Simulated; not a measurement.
## Parameter sweep on a (001) slab of GaAgS2 (cut from a parent of space group no. 122; 16 atoms in the cell)

```
CELL_PARAMETERS angstrom
      5.38723     0.00000     0.00000
      0.00000     5.38723     0.00000
      0.00000     0.00000    23.41280
ATOMIC_POSITIONS crystal
  Ga 0.50000 0.00000 0.35641
  Ga 0.50000 0.50000 0.70102
  Ga 0.00000 0.50000 0.58615
  Ga 0.00000 0.00000 0.47128
  Ag 0.00000 0.50000 0.35641
  Ag 0.00000 0.00000 0.70102
  Ag 0.50000 0.00000 0.58615
  Ag 0.50000 0.50000 0.47128
  S  0.75000 0.75740 0.41385
  S  0.25000 0.24260 0.41385
  S  0.74260 0.25000 0.29898
  S  0.25740 0.75000 0.29898
  S  0.25000 0.25740 0.64358
  S  0.75000 0.74260 0.64358
  S  0.24260 0.75000 0.52872
  S  0.75740 0.25000 0.52872
```

Base run A: PBE, PAW files run with an electronic-structure code, self-consistent single point.

Its settings: basis.ecutwfc = 420 eV; kpoints.mp_grid.grid = 3 3 1; hamiltonian.xc = pbe; hamiltonian.pseudopotentials = {kind: paw} (the program's default PAW files); scf.occupations.method = fermi_dirac; scf.occupations.width = 0.1 eV.

The starting cell was generated: these elements placed on a structure prototype, without a prior relaxation; it need not be a known phase or ordering of this composition. The slab is cut from that crystal, and its faces are unrelaxed. Its lattice was rescaled in the plane by a random factor within 2.5 % of one. Spin polarisation is off, though cut faces can carry moments; the slab shows no gap. The two faces of this cut differ, and no dipole correction was used. In the base run, forces exceed 1 eV/Å. Without a gap this mesh is coarse (it stands for a supercell whose shortest in-plane vector is 16 Å).

ΔF is the free energy per atom less that of run A. 

| run | change | ΔF (meV/atom) | largest force (eV/Å) | iterations |
|---|---|---|---|---|
| A | base | 0.00 | 1.719 | 13 |
| B | scf.algorithm: default → direct_min | 0.00 | 1.719 | 10 |
| C | scf.eigensolver.kind: default (the program chose band_cg) → davidson | 0.00 | 1.719 | 14 |
| D | basis.precision: default → f64 | 0.00 | 1.719 | 13 |
| E | scf.self_checks: default → high | 0.00 | 1.719 | 13 |

Runs B, C, D, E ended on the same solution as A (within 1 meV/atom). The fewest iterations to that state were 10 (B); the most were 14.

Keys are those of the program.
